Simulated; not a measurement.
Step 5 of the relaxation of Ba on the Hf site in polar orthorhombic HfO2, charge −1: positions (Å) and forces (eV/Å). Computed with PBE, PAW (plane waves to 420 eV). 2×2×2 shifted k-points, spin-polarised from a moment of 1 μB. The relaxation began from the geometry relaxed at the charge before, with small random moves.

```
96
Lattice="10.5877 0.0000 0.0000 0.0000 10.1382 0.0000 0.0000 0.0000 10.2024" Properties=species:S:1:pos:R:3:forces:R:3 pbc="T T T"
Ba     0.0021     1.1445     1.2970    0.1240    0.3194    0.1244
Hf     2.4710     1.3674     3.9085    0.0377   -0.0146   -0.0280
Hf     2.7857     3.6799     1.2966   -0.0001    0.0015    0.0241
Hf     5.0967     3.7227     3.8494   -0.0168    0.0034   -0.0202
O      0.7542     0.3339     3.6030   -0.0231   -0.0585   -0.0097
O      1.3756     2.8783    -0.0661   -0.0343   -0.0052   -0.0218
O      1.4637     2.7944     2.6725   -0.0037   -0.0072    0.0251
O      2.1658     0.2496     0.4582   -0.0347   -0.1263   -0.0204
O      3.3625     4.7392     3.1609    0.0124    0.0090    0.0001
O      3.9042     2.3027     0.0362    0.0042    0.0335   -0.0103
O      4.0620     2.3379     2.5811   -0.0026    0.0003    0.0103
O      4.5710     4.7098     0.5858    0.0046    0.0040   -0.0070
Hf     0.1880     1.3559     6.3939    0.0310    0.0167    0.0216
Hf     2.4924     1.3680     8.9426    0.0130   -0.1074    0.1183
Hf     2.8127     3.7132     6.4165   -0.0297    0.0034    0.0038
Hf     5.1098     3.7004     8.9718   -0.0107   -0.0259    0.0178
O      0.6854     0.3562     8.3148   -0.0327   -0.0186   -0.0286
O      1.2373     2.7656     5.1611   -0.0043   -0.0171    0.0081
O      1.4041     2.7171     7.6534   -0.0111   -0.0001   -0.0184
O      2.0291     0.4189     5.8747   -0.0003   -0.0217    0.0071
O      3.3447     4.6972     8.2519   -0.0014    0.0109    0.0014
O      3.8902     2.3518     5.1491    0.0242    0.0017    0.0209
O      4.0809     2.3409     7.6831    0.0130   -0.0031    0.0099
O      4.5820     4.7257     5.6935    0.0143    0.0134    0.0115
Hf     0.1761     6.4522     1.3309    0.0370   -0.1025    0.0432
Hf     2.4680     6.4298     3.8576    0.0085   -0.0152   -0.0200
Hf     2.8606     8.7548     1.3019    0.0129    0.1779   -0.1030
Hf     5.1028     8.7957     3.8619   -0.0057    0.0173   -0.0284
O      0.7027     5.4616     3.1741   -0.0010    0.0359   -0.0061
O      1.2446     7.7437    -0.0167   -0.0189   -0.0072   -0.0285
O      1.4089     7.8460     2.5807   -0.0239    0.0264   -0.0001
O      1.9637     5.4562     0.6491    0.0030    0.0373   -0.0002
O      3.3706     9.8029     3.1278   -0.0050   -0.0017    0.0303
O      3.9011     7.3888     0.0285   -0.0060   -0.0015   -0.0133
O      4.0686     7.3909     2.5980   -0.0018    0.0002    0.0081
O      4.7085     9.7272     0.6248    0.0857   -0.0141   -0.0161
Hf     0.1856     6.3982     6.4073    0.0192   -0.0567   -0.0337
Hf     2.4767     6.3982     8.9856    0.0131   -0.0166   -0.0160
Hf     2.8538     8.8001     6.4334   -0.0110    0.0029   -0.0098
Hf     5.1319     8.7834     8.9588   -0.0473    0.0573    0.0845
O      0.7101     5.4209     8.2366   -0.0016    0.0325    0.0140
O      1.2282     7.7921     5.1502    0.0050    0.0028    0.0172
O      1.4462     7.7790     7.6665    0.0017    0.0147    0.0082
O      1.9491     5.4231     5.6985   -0.0090    0.0093    0.0039
O      3.4062     9.7755     8.2367    0.0059   -0.0135   -0.0421
O      3.8707     7.4187     5.1376   -0.0026    0.0050    0.0086
O      4.0775     7.3932     7.6924   -0.0026   -0.0088   -0.0151
O      4.6093     9.7978     5.6789   -0.0005    0.0007   -0.0047
Hf     5.4559     1.3558     1.3177   -0.0385   -0.0836   -0.0230
Hf     7.7542     1.3907     3.8527    0.0721    0.1150   -0.0278
Hf     8.0728     3.7606     1.3335    0.0192   -0.0617    0.1323
Hf    10.4216     3.7308     3.8602   -0.0762    0.0073   -0.0815
O      6.0262     0.3436     3.1500    0.0131   -0.0209    0.0102
O      6.4577     2.7015     0.0374    0.0093   -0.0124   -0.0143
O      6.6498     2.7495     2.5805   -0.0107    0.0173   -0.0226
O      7.3488     0.3834     0.6202    0.0702   -0.0570   -0.0206
O      8.6619     4.8175     3.1398   -0.0538    0.0714    0.0053
O      8.9880     2.5648    -0.0808    0.0015   -0.0528   -0.0361
O      9.1854     2.5063     2.7039   -0.0290   -0.0461    0.0430
O      9.9031     4.7370     0.6257    0.0214    0.0864   -0.0125
Hf     5.4766     1.3607     6.4064   -0.0044    0.0290   -0.0244
Hf     7.7608     1.3723     8.9422   -0.0590    0.0538    0.0074
Hf     8.1330     3.7113     6.4151    0.0244    0.0006   -0.0599
Hf    10.4306     3.7131     8.9858    0.0047   -0.0099   -0.0040
O      6.0093     0.3485     8.2333    0.0145   -0.0096    0.0083
O      6.5257     2.7408     5.1331   -0.0097   -0.0099    0.0042
O      6.7185     2.7398     7.6815   -0.0034    0.0092    0.0000
O      7.2506     0.3682     5.7047    0.0043   -0.0351    0.0104
O      8.6618     4.7424     8.1915   -0.0086    0.0235    0.0090
O      9.1885     2.3198     5.1720    0.0034   -0.0259    0.0092
O      9.3795     2.3245     7.6836   -0.0021    0.0068    0.0064
O      9.8792     4.7252     5.6806   -0.0040   -0.0046    0.0183
Hf     5.4409     6.3974     1.3095   -0.0288   -0.0192    0.0269
Hf     7.7556     6.4340     3.8884    0.0404   -0.0602   -0.0224
Hf     8.0174     8.7237     1.3366   -0.1558    0.0015    0.1535
Hf    10.3883     8.7648     3.9348    0.0408    0.0011    0.0518
O      6.0028     5.4071     3.1271    0.0177    0.0208   -0.0120
O      6.5248     7.7847     0.0460    0.0537    0.0041   -0.0165
O      6.6729     7.7833     2.6193    0.0341    0.0182   -0.0175
O      7.1945     5.4190     0.5511    0.0209    0.0588   -0.0250
O      8.6925     9.8453     3.1009    0.0029   -0.0354   -0.0523
O      9.1411     7.2573     0.0584    0.0026   -0.0361    0.0138
O      9.3185     7.4160     2.6109   -0.0172    0.0338   -0.0409
O      9.8584     9.2345     0.5367   -0.1369   -0.0555   -0.0207
Hf     5.4556     6.4160     6.4041   -0.0291   -0.0058   -0.0208
Hf     7.7423     6.3876     8.9224   -0.0789   -0.0777   -0.0241
Hf     8.0937     8.8069     6.4447    0.0164   -0.0045   -0.0959
Hf    10.4607     8.7285     8.8381    0.0879   -0.0548   -0.0933
O      5.9853     5.4067     8.2356    0.0423    0.0304    0.0046
O      6.4990     7.8125     5.1583    0.0034    0.0094    0.0105
O      6.7073     7.7915     7.7001    0.0207   -0.0112    0.0226
O      7.2269     5.4169     5.7038   -0.0041    0.0037    0.0245
O      8.6440     9.7753     8.2731    0.0284   -0.0076    0.0687
O      9.1425     7.4161     5.1623   -0.0124    0.0039    0.0167
O      9.3523     7.3814     7.6755   -0.0121    0.0158    0.0075
O      9.8918     9.7273     5.8184   -0.0232   -0.0178   -0.0182
```

The cell's energy here lies 0.019 eV above the relaxed end, reached after 10 steps.
